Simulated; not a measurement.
## The (110) surface of zinc-blende ZnSe in its 1x1 cell (cut with top plane Se + Zn, bottom plane Se + Zn), outermost plane spacing 2.03 Å in the ideal cut

These are r2SCAN, at the PBE geometry (plane waves to 500 eV, PAW) values and carry that method's errors.

Set-up: 14 atoms, Se7Zn7, 12.2 Å thick at the start; mesh 6x5x1; 0.025 eV smearing; dipole correction on; single point; on the structure that PBE left under its start's symmetry; no spin, no spin-orbit, no U.

```yaml
surface energy (mean of both faces): 0.42 J/m^2
ionisation potential (bulk valence edge below the top vacuum level): 6.00 eV
electron affinity (the ionisation potential less the bulk band gap): 4.28 eV
cost: roughly 5 core-minutes
```
